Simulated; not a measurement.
**Effect of strain tensor (xx, yy, zz, yz, xz, xy) = (−1.13, +0.08, −2.01, +0.24, −0.06, −0.53) % on CdO**

The parent structure is CdO in the rock salt structure (space group Fm-3m, No. 225; a = 4.768 Å). Axes: x, y, z lie along the cube axes.

Now apply this change: the symmetric strain tensor [-0.0113 -0.0052 -0.0005; -0.0052 0.0008 0.0024; -0.0005 0.0024 -0.0201]; the atoms relax in the strained cell.

Computed with PBE, without spin-orbit coupling, earlier PAW set. Settings: 12×12×12 k-points, 0.05 eV Fermi–Dirac smearing.

```csv
quantity,base,changed,shift
volume per atom,13.55 Å³,13.14 Å³,-0.41 Å³
energy relative to the base (free energy F),0 meV/atom,+6.4 meV/atom,+6.4 meV/atom
"pressure (mean of the normal stresses, compression positive)",0.0 GPa,4.3 GPa,+4.3 GPa
band gap,zero,zero,–
"stress (xx, yy, zz, yz, xz, xy; compression positive) (rough)",–,"(4.4, 3.1, 5.3, -0.2, 0.1, 0.5) GPa",–
```

A case with no gap was solved on a k-mesh chosen for an insulator, which is coarse for it. Without a gap, meshes like the base's 12×12×12 leave anisotropic stresses uncertain by several tenths of a GPa, and small strain energies with them. Whether these cells are dynamically stable was not tested. All final runs are without spin polarisation. The zero or small gap of CdO can change with the level of theory.
